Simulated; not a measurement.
**Response to strain in VSi2**

Base system: VSi2 (space group P6_422, No. 181; a = 4.567 Å, c = 6.366 Å). Axes: x lies along a and z along c of the hexagonal cell.

Strains are applied to the cell and any free atomic positions relax; under stress the whole cell relaxes.

Levels (PAW, earlier PAW set): PBE (420 eV, no spin-orbit coupling); r2SCAN (500 eV, no spin-orbit coupling).

The base cell above is that of PBE; each level relaxes its own structures.

Notes on the quantities. energy relative to the base: free energy F.

| case | energy relative to the base, PBE | energy relative to the base, r2SCAN |
|---|---|---|
| isotropic strain −0.95 % | +5.9 meV/atom | +6.2 meV/atom |
| uniaxial strain ε_xx = −1.14 % | +2.0 meV/atom | +2.1 meV/atom |
| uniaxial stress, 8 GPa compression along x | +6.7 meV/atom | +6.0 meV/atom |
| tensor shear ε_xz = +3.99 % | +34 meV/atom | +36 meV/atom |

The two levels differ by at most about 2.3 meV/atom. Near ties aside, they put the cases in the same order.

The magnetic state is the one reached from the starting moments; the real material's order can differ, and small cells can't hold many antiferromagnetic ones. Without a gap, meshes like the base's 12×12×8 leave anisotropic stresses uncertain by several tenths of a GPa, and small strain energies with them. Beyond what the load breaks, stability against distortions was not tested. Seeded moments were not kept for the base and isotropic strain −0.95 %. Spin-polarised in the final run: r2SCAN uniaxial stress, 8 GPa compression along x, r2SCAN base, r2SCAN uniaxial strain ε_xx = −1.14 %, r2SCAN isotropic strain −0.95 % and r2SCAN tensor shear ε_xz = +3.99 %; the other runs are not. An odd electron count without spin: VSi2.
